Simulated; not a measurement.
Consider a 32-atom cell of Pb(S,Se,Te) started in the rock salt structure, site fractions S 0.375, Se 0.125, Te 0.500, short-range order -0.09 among the nearest mixed sites of the first mixed sublattice (0 is random, a negative value favours unlike neighbours), space group P1 at the end. Its start:

```xyz
32
Lattice="-6.3264 6.3261 6.3282 6.3289 -6.3227 6.3274 6.3282 6.3245 -6.3249" Properties=species:S:1:pos:R:3 pbc="T T T"
Pb     6.3287     3.1779    -3.3349
Pb     6.1970     0.0070    -0.2575
Pb     6.3338    -3.4351     3.1733
Pb     3.3689     6.4735    -2.9798
Pb     0.1084    -0.1555     0.0098
Pb     3.1575     3.2611    -0.0052
Pb     2.9098     0.0066     3.1685
Pb     6.4881     3.3748     3.3244
Pb     3.1621    -3.0300     6.5246
Pb     0.0794     6.4701     0.2033
Pb    -0.1705     3.1746     3.1638
Pb     3.1596     6.3280     2.9534
Pb    -0.0683     0.0023     6.3293
Pb     3.3650     3.0303     6.3237
Pb    -3.1562     6.1692     3.1688
Pb    -3.3264     3.0913     6.1677
Se     3.1556    -0.0003     6.3888
S     -3.1531     3.1948     3.2111
S      3.1713     6.3777     0.0150
Te    -0.0563     3.1318     6.2901
Te     3.1607     3.1836     3.1687
S      0.0549    -0.0485     9.4849
S      0.0487     9.4875     0.0130
Se     3.1159    -0.0615    -0.0596
S     -0.0470     6.3235     3.1165
Te     3.1252    -3.1712     3.1054
Te     9.5654    -0.0024     0.0007
Te    -0.0017     3.1649     0.0415
Te     3.2030     3.1248    -3.1653
S     -0.0213    -0.0017     3.1738
Te     6.3346     3.2010    -0.0010
Te     6.3763     0.0845     3.2513
```

These are PBE (plane waves to 420 eV, PAW) values and carry that method's errors. Spin–orbit coupling is left out; with elements this heavy it can move edges by tenths of an eV. Its k-point mesh 3×3×3, Fermi–Dirac width 0.01 eV.

Predict the alloy's volume, bond lengths and gap.


| Quantity | Result |
|---|---|
| volume per atom | 32.34 Å³ |
| Pb–Te bonds (within 1.22 times the sum of covalent radii) | 3.246 Å on average, from 3.161 to 3.450 (46) |
| Pb–S bonds (within 1.22 times the sum of covalent radii) | 2.908 Å on average, from 2.814 to 3.041 (18) |
| Pb–Se bonds (within 1.22 times the sum of covalent radii) | 3.067 Å on average, from 2.964 to 3.206 (8) |
| check of the structure type | not passed: over a tenth of the atoms count other neighbours than the ideal type within 1.2 times their shortest bond (scaled by covalent radii), so no mixing enthalpy is given |
| PBE gap over the mesh and listed points off it | 0.62 eV |

The bond averages cover only the shorter contacts. In this distorted cell the limit on bond length leaves out the longer Pb–anion neighbours of the rock salt type, many of them around S, so the mean distance to all six neighbours is longer.
